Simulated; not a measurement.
# PBE against r2SCAN: PbTiO3, pressure −2 GPa

The parent structure is PbTiO$_{3}$ in the cubic perovskite structure (space group Pm-3m, No. 221; a = 3.967 Å).

(Cell as relaxed with PBE.)

Levels (PAW, earlier PAW set): PBE (420 eV, no SOC); r2SCAN (500 eV, no spin-orbit coupling).

Each level relaxes its own structure.

```tsv
base	PBE	r2SCAN
volume per atom	12.48 Å³	12.19 Å³
lattice parameter a	7.496 bohr	7.437 bohr
band gap	1.66 eV	1.93 eV
```

It is then changed as follows: hydrostatic tension (pressure −2 GPa).

| quantity | PBE | r2SCAN |
|---|---|---|
| band gap | 1.67 eV | 1.94 eV |
| volume per atom | 12.63 Å³ | 12.32 Å³ |
| gap character | indirect, X → Γ | indirect, X → Γ |
| shift of the gap caused by the change | +0.01 eV | +0.01 eV |

PBE's band gap lies 0.27 eV below r2SCAN's; PBE's volume per atom lies 0.31 Å³ above r2SCAN's (2.5 %); the two agree on the gap character and shift of the gap caused by the change. Neither level is exact; r2SCAN is the comparison here, not a measurement.

With Pb present, leaving out spin-orbit coupling can change the band edges. Load acts through the strain it causes; cell and atoms are relaxed under it. Whether these cells are dynamically stable was not tested. The final runs are not spin-polarised. Many cubic perovskites are stable only at high temperature; tilts and polar distortions were not tested. This is not the structure that PbTiO3 has at room temperature and ambient pressure.
